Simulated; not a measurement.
## (NaI)6/(KBr)6 rock salt (001) superlattice on KBr

A (001) superlattice of 6 layers of NaI and 6 of KBr (both in the rock salt type), in-plane lattice that of KBr; the cell holds Na6I6K6Br6. Offsets are the edge of KBr less that of NaI.

Levels used, each named beside its values: PBE (plane waves to 420 eV, PAW); HSE06 (plane waves to 420 eV, PAW). Geometries and values that name no level are of the first. Scalar-relativistic, without spin–orbit coupling; PBE gaps are too small against experiment; with elements this heavy it can move edges by tenths of an eV. Its k-point mesh 5×5×1, Fermi–Dirac width 0.01 eV. HSE06 ran on meshes of its own (4×4×3); its edges and gaps are taken over the mesh and over extra points off it, mostly where PBE has its edges.

| Item | Result |
|---|---|
| period | 39.51 Å |
| in-plane lattice vector | 4.739 Å |
| strain of bulk NaI held on this lattice, in plane and along the normal | +2.64 %, then -1.36 % |
| PBE gap of the superlattice over the mesh and listed points off it | 3.37 eV |
| valence offset, KBr less NaI (PBE) | -1.05 eV |
| conduction offset, KBr less NaI (PBE) | -0.20 eV |
| alignment (PBE) | type II (staggered) |
| valence offset, KBr less NaI (HSE06 edges on the PBE line-up) | -1.22 eV |
| conduction offset, KBr less NaI (HSE06 edges on the PBE line-up) | -0.23 eV |
| alignment (HSE06 edges on the PBE line-up) | type II (staggered) |

```yaml
crystal:
  lattice:
    - [4.73939, 0.00000, 0.00000]
    - [0.00000, 4.73939, 0.00000]
    - [0.00000, 0.00000, 39.51340]
  atoms:
    - { symbol: Na, position: [0.00000, 0.00000, 0.99796] }
    - { symbol: I, position: [0.50000, 0.50000, 0.00128] }
    - { symbol: Na, position: [0.50000, 0.50000, 0.08214] }
    - { symbol: I, position: [0.00000, 0.00000, 0.08098] }
    - { symbol: Na, position: [0.00000, 0.00000, 0.16266] }
    - { symbol: I, position: [0.50000, 0.50000, 0.16321] }
    - { symbol: Na, position: [0.50000, 0.50000, 0.24482] }
    - { symbol: I, position: [0.00000, 0.00000, 0.24427] }
    - { symbol: Na, position: [0.00000, 0.00000, 0.32534] }
    - { symbol: I, position: [0.50000, 0.50000, 0.32650] }
    - { symbol: Na, position: [0.50000, 0.50000, 0.40952] }
    - { symbol: I, position: [0.00000, 0.00000, 0.40620] }
    - { symbol: K, position: [0.00000, 0.00000, 0.49305] }
    - { symbol: Br, position: [0.50000, 0.50000, 0.48980] }
    - { symbol: K, position: [0.50000, 0.50000, 0.57589] }
    - { symbol: Br, position: [0.00000, 0.00000, 0.57690] }
    - { symbol: K, position: [0.00000, 0.00000, 0.66150] }
    - { symbol: Br, position: [0.50000, 0.50000, 0.66112] }
    - { symbol: K, position: [0.50000, 0.50000, 0.74598] }
    - { symbol: Br, position: [0.00000, 0.00000, 0.74636] }
    - { symbol: K, position: [0.00000, 0.00000, 0.83159] }
    - { symbol: Br, position: [0.50000, 0.50000, 0.83059] }
    - { symbol: K, position: [0.50000, 0.50000, 0.91443] }
    - { symbol: Br, position: [0.00000, 0.00000, 0.91768] }
```
